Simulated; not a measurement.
Consider this model of molten Ge₂₇Te₂₇. The frame is taken from the liquid, at a set temperature of 1150 K (mean kinetic temperature of the stretch 1175 K), run with the CHGNet potential and a short-range wall. The volume is set by the preparation, not predicted. It is a model cell: composition and starting density were chosen by hand, and all elements were melted together. Levels lie close to the Fermi energy in this frame, and no moments were tried. The stretch lasted under a few ps.

```yaml
crystal:
  lattice:
    - [11.66825, 0.00000, 0.00000]
    - [0.00000, 11.66825, 0.00000]
    - [0.00000, 0.00000, 11.66825]
  atoms:
    - { symbol: Ge, position: [0.16261, 0.49333, 0.95812] }
    - { symbol: Ge, position: [0.59205, 0.57451, 0.09348] }
    - { symbol: Ge, position: [0.99322, 0.14358, 0.08742] }
    - { symbol: Ge, position: [0.53199, 0.20192, 0.29525] }
    - { symbol: Ge, position: [0.34913, 0.52958, 0.05385] }
    - { symbol: Ge, position: [0.59487, 0.28167, 0.74702] }
    - { symbol: Ge, position: [0.24965, 0.55404, 0.60238] }
    - { symbol: Ge, position: [0.34831, 0.35039, 0.29465] }
    - { symbol: Ge, position: [0.24103, 0.15267, 0.97393] }
    - { symbol: Ge, position: [0.54908, 0.82567, 0.55431] }
    - { symbol: Ge, position: [0.03708, 0.89552, 0.15087] }
    - { symbol: Ge, position: [0.32678, 0.77526, 0.06381] }
    - { symbol: Ge, position: [0.02008, 0.11516, 0.61925] }
    - { symbol: Ge, position: [0.78209, 0.67048, 0.91730] }
    - { symbol: Ge, position: [0.57685, 0.70978, 0.82515] }
    - { symbol: Ge, position: [0.69186, 0.93995, 0.70480] }
    - { symbol: Ge, position: [0.61631, 0.06866, 0.52701] }
    - { symbol: Ge, position: [0.13318, 0.78267, 0.68890] }
    - { symbol: Ge, position: [0.43058, 0.04478, 0.41640] }
    - { symbol: Ge, position: [0.02980, 0.10592, 0.34659] }
    - { symbol: Ge, position: [0.88776, 0.54223, 0.57339] }
    - { symbol: Ge, position: [0.61414, 0.31779, 0.12316] }
    - { symbol: Ge, position: [0.88374, 0.36281, 0.09855] }
    - { symbol: Ge, position: [0.67256, 0.43989, 0.37286] }
    - { symbol: Ge, position: [0.08339, 0.37169, 0.10620] }
    - { symbol: Ge, position: [0.77966, 0.08060, 0.40261] }
    - { symbol: Ge, position: [0.52473, 0.08369, 0.72394] }
    - { symbol: Te, position: [0.23672, 0.14644, 0.21794] }
    - { symbol: Te, position: [0.91051, 0.88324, 0.36432] }
    - { symbol: Te, position: [0.38431, 0.77170, 0.71511] }
    - { symbol: Te, position: [0.45145, 0.31017, 0.98138] }
    - { symbol: Te, position: [0.01444, 0.21530, 0.84206] }
    - { symbol: Te, position: [0.77316, 0.23318, 0.56676] }
    - { symbol: Te, position: [0.72713, 0.42221, 0.91537] }
    - { symbol: Te, position: [0.43329, 0.31079, 0.50087] }
    - { symbol: Te, position: [0.23392, 0.77828, 0.26731] }
    - { symbol: Te, position: [0.07969, 0.33718, 0.56853] }
    - { symbol: Te, position: [0.11327, 0.86950, 0.90292] }
    - { symbol: Te, position: [0.78367, 0.09539, 0.08904] }
    - { symbol: Te, position: [0.17373, 0.96035, 0.53804] }
    - { symbol: Te, position: [0.57155, 0.91387, 0.90682] }
    - { symbol: Te, position: [0.49943, 0.96155, 0.19656] }
    - { symbol: Te, position: [0.57978, 0.66399, 0.40838] }
    - { symbol: Te, position: [0.33642, 0.45511, 0.80726] }
    - { symbol: Te, position: [0.02431, 0.50644, 0.75505] }
    - { symbol: Te, position: [0.86504, 0.90355, 0.94636] }
    - { symbol: Te, position: [0.86643, 0.77131, 0.58854] }
    - { symbol: Te, position: [0.03762, 0.52598, 0.36103] }
    - { symbol: Te, position: [0.96426, 0.60633, 0.08888] }
    - { symbol: Te, position: [0.80682, 0.57998, 0.24773] }
    - { symbol: Te, position: [0.86467, 0.28972, 0.34751] }
    - { symbol: Te, position: [0.62001, 0.54661, 0.61299] }
    - { symbol: Te, position: [0.27919, 0.09921, 0.75997] }
    - { symbol: Te, position: [0.29519, 0.56134, 0.38360] }
```

All values below come from PBE, scalar-relativistic without spin-orbit coupling, PAW (unnamed code default set, large-core Te) (plane waves to 420 eV). Sampling: one k-point at (1/4, 1/4, 1/4); Fermi-Dirac width 0.1 eV; no spin polarisation. One k-point is coarse where levels lie close to the Fermi energy, as here: forces can move by some tenths of an eV/Å on a denser mesh.

**Question.** What static pressure (without the ions' kinetic part) does the frame have on this sampling and cutoff?

**Answer.** 27.1 kbar

**Question.** Predict the force on each atom.

**Answer.** 
| atom | Fx | Fy | Fz |
|---|---|---|---|
| Ge1 | -0.05 | 0.61 | -0.75 |
| Ge2 | 0.55 | -0.40 | -0.57 |
| Ge3 | 1.42 | -0.24 | -0.13 |
| Ge4 | 0.26 | -0.20 | -0.08 |
| Ge5 | 0.75 | 0.48 | 0.50 |
| Ge6 | 0.04 | 0.96 | -0.10 |
| Ge7 | -0.34 | 0.36 | 1.34 |
| Ge8 | 0.13 | -0.44 | -0.92 |
| Ge9 | -0.26 | 0.48 | 0.14 |
| Ge10 | -0.42 | 1.44 | 0.98 |
| Ge11 | -0.01 | 0.17 | -0.07 |
| Ge12 | 0.18 | 0.07 | -0.42 |
| Ge13 | -0.52 | 0.24 | 0.03 |
| Ge14 | 0.20 | -0.29 | 0.23 |
| Ge15 | 0.12 | -0.82 | 0.00 |
| Ge16 | 0.87 | -0.90 | -0.24 |
| Ge17 | -1.04 | -0.48 | 0.04 |
| Ge18 | -0.50 | -0.56 | -0.72 |
| Ge19 | -0.75 | -0.59 | -0.21 |
| Ge20 | 0.50 | -0.24 | 0.01 |
| Ge21 | -0.59 | -0.01 | -0.64 |
| Ge22 | 1.38 | 0.45 | 0.96 |
| Ge23 | -2.13 | -0.22 | -0.02 |
| Ge24 | -0.76 | -1.02 | 0.38 |
| Ge25 | 1.50 | -0.91 | 0.91 |
| Ge26 | 0.17 | -1.23 | -1.72 |
| Ge27 | -1.45 | -0.04 | 0.83 |
| Te28 | 0.35 | 0.09 | 0.84 |
| Te29 | 0.30 | -0.24 | -0.42 |
| Te30 | -0.65 | -0.29 | -0.67 |
| Te31 | -1.15 | -1.08 | -0.58 |
| Te32 | 0.33 | -0.17 | 0.64 |
| Te33 | -0.04 | 1.34 | 2.66 |
| Te34 | 0.06 | 0.14 | -0.01 |
| Te35 | -0.15 | 0.15 | 0.48 |
| Te36 | -0.52 | 0.52 | -0.23 |
| Te37 | 0.32 | -0.07 | -0.01 |
| Te38 | 0.38 | -0.16 | 0.57 |
| Te39 | -2.04 | 0.32 | 0.23 |
| Te40 | 0.71 | 0.01 | -0.25 |
| Te41 | -0.04 | 0.84 | 1.06 |
| Te42 | 0.00 | -0.14 | 0.02 |
| Te43 | -0.19 | -0.25 | -1.10 |
| Te44 | 0.24 | 0.29 | -0.39 |
| Te45 | -0.31 | 0.22 | 0.24 |
| Te46 | -0.06 | -0.40 | -0.03 |
| Te47 | 0.47 | 0.20 | 0.63 |
| Te48 | 0.22 | -0.16 | 0.61 |
| Te49 | 1.60 | 1.06 | -2.13 |
| Te50 | -1.48 | 0.70 | 0.89 |
| Te51 | 0.72 | 1.00 | -1.39 |
| Te52 | 0.31 | -0.68 | 0.24 |
| Te53 | 1.11 | -0.12 | -1.08 |
| Te54 | 0.26 | 0.19 | -0.62 |
(forces in eV/Å)
